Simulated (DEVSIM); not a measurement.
Device: Cr/Ta2O5/p-Si capacitor, at 300 K.

| layer (left to right) | material | thickness (nm) | Na (cm⁻³) |
|---|---|---|---|
| 1 | Ta2O5 | 28.0 | - |
| 2 | Si | 620 | 8.7e17 |

Metal gate on the left, work function 4.5 eV. Fixed charge at the semiconductor interface 3.7e10 cm⁻² (in units of +e); no interface traps.

The device is made up for the run: typed textbook-type constants, with dimensions and the other settings drawn at random. Values at 300 K.

```csv
parameter,Ta2O5,Si
gap (eV),4.4,1.124
affinity (eV),3.3,4.05
permittivity,24,11.7
Nc (cm⁻³),-,2.86e19
Nv (cm⁻³),-,3.1e19
```

Simulated with DEVSIM: 1D Poisson equation in equilibrium, Boltzmann statistics, complete ionisation; no quantum confinement or tunnelling. Metal contacts follow the ideal Schottky-Mott rule: no Fermi-level pinning, no interface dipoles.

Question: Tabulate band edges, carrier densities and field at 0.3 V on the gate.

Answer: Energies count from the Fermi level of the right contact; mesh points crowd at the junctions.

```json
[
 {"x (μm)": "0.000", "Ec (eV)": "0.900", "Ev (eV)": "-3.500", "n (cm⁻³)": "< 1e2", "p (cm⁻³)": "< 1e2", "field (V/cm)": "160000"},
 {"x (μm)": "0.001166", "Ec (eV)": "0.919", "Ev (eV)": "-3.481", "n (cm⁻³)": "< 1e2", "p (cm⁻³)": "< 1e2", "field (V/cm)": "160000"},
 {"x (μm)": "0.003551", "Ec (eV)": "0.957", "Ev (eV)": "-3.443", "n (cm⁻³)": "< 1e2", "p (cm⁻³)": "< 1e2", "field (V/cm)": "160000"},
 {"x (μm)": "0.007981", "Ec (eV)": "1.027", "Ev (eV)": "-3.373", "n (cm⁻³)": "< 1e2", "p (cm⁻³)": "< 1e2", "field (V/cm)": "160000"},
 {"x (μm)": "0.01875", "Ec (eV)": "1.198", "Ev (eV)": "-3.202", "n (cm⁻³)": "< 1e2", "p (cm⁻³)": "< 1e2", "field (V/cm)": "160000"},
 {"x (μm)": "0.02395", "Ec (eV)": "1.281", "Ev (eV)": "-3.119", "n (cm⁻³)": "< 1e2", "p (cm⁻³)": "< 1e2", "field (V/cm)": "160000"},
 {"x (μm)": "0.02650", "Ec (eV)": "1.322", "Ev (eV)": "-3.078", "n (cm⁻³)": "< 1e2", "p (cm⁻³)": "< 1e2", "field (V/cm)": "160000"},
 {"x (μm)": "0.02812", "Ec (eV)": "0.600", "Ev (eV)": "-0.524", "n (cm⁻³)": "2.4e9", "p (cm⁻³)": "4.9e10", "field (V/cm)": "330000"},
 {"x (μm)": "0.02945", "Ec (eV)": "0.643", "Ev (eV)": "-0.481", "n (cm⁻³)": "4.6e8", "p (cm⁻³)": "2.5e11", "field (V/cm)": "310000"},
 {"x (μm)": "0.03234", "Ec (eV)": "0.727", "Ev (eV)": "-0.397", "n (cm⁻³)": "1.7e7", "p (cm⁻³)": "6.7e12", "field (V/cm)": "270000"},
 {"x (μm)": "0.03803", "Ec (eV)": "0.861", "Ev (eV)": "-0.263", "n (cm⁻³)": "98000", "p (cm⁻³)": "1.2e15", "field (V/cm)": "200000"},
 {"x (μm)": "0.05663", "Ec (eV)": "1.025", "Ev (eV)": "-0.099", "n (cm⁻³)": "170", "p (cm⁻³)": "6.7e17", "field (V/cm)": "15000"},
 {"x (μm)": "0.08740", "Ec (eV)": "1.032", "Ev (eV)": "-0.092", "n (cm⁻³)": "130", "p (cm⁻³)": "8.7e17", "field (V/cm)": "15"},
 {"x (μm)": "0.1542", "Ec (eV)": "1.032", "Ev (eV)": "-0.092", "n (cm⁻³)": "130", "p (cm⁻³)": "8.7e17", "field (V/cm)": "≈ 0"},
 {"x (μm)": "0.3483", "Ec (eV)": "1.032", "Ev (eV)": "-0.092", "n (cm⁻³)": "130", "p (cm⁻³)": "8.7e17", "field (V/cm)": "≈ 0"},
 {"x (μm)": "0.5061", "Ec (eV)": "1.032", "Ev (eV)": "-0.092", "n (cm⁻³)": "130", "p (cm⁻³)": "8.7e17", "field (V/cm)": "≈ 0"},
 {"x (μm)": "0.5787", "Ec (eV)": "1.032", "Ev (eV)": "-0.092", "n (cm⁻³)": "130", "p (cm⁻³)": "8.7e17", "field (V/cm)": "≈ 0"},
 {"x (μm)": "0.6157", "Ec (eV)": "1.032", "Ev (eV)": "-0.092", "n (cm⁻³)": "130", "p (cm⁻³)": "8.7e17", "field (V/cm)": "≈ 0"},
 {"x (μm)": "0.6361", "Ec (eV)": "1.032", "Ev (eV)": "-0.092", "n (cm⁻³)": "130", "p (cm⁻³)": "8.7e17", "field (V/cm)": "≈ 0"},
 {"x (μm)": "0.6430", "Ec (eV)": "1.032", "Ev (eV)": "-0.092", "n (cm⁻³)": "130", "p (cm⁻³)": "8.7e17", "field (V/cm)": "≈ 0"},
 {"x (μm)": "0.6461", "Ec (eV)": "1.032", "Ev (eV)": "-0.092", "n (cm⁻³)": "130", "p (cm⁻³)": "8.7e17", "field (V/cm)": "≈ 0"},
 {"x (μm)": "0.6480", "Ec (eV)": "1.032", "Ev (eV)": "-0.092", "n (cm⁻³)": "130", "p (cm⁻³)": "8.7e17", "field (V/cm)": "≈ 0"}
]
```
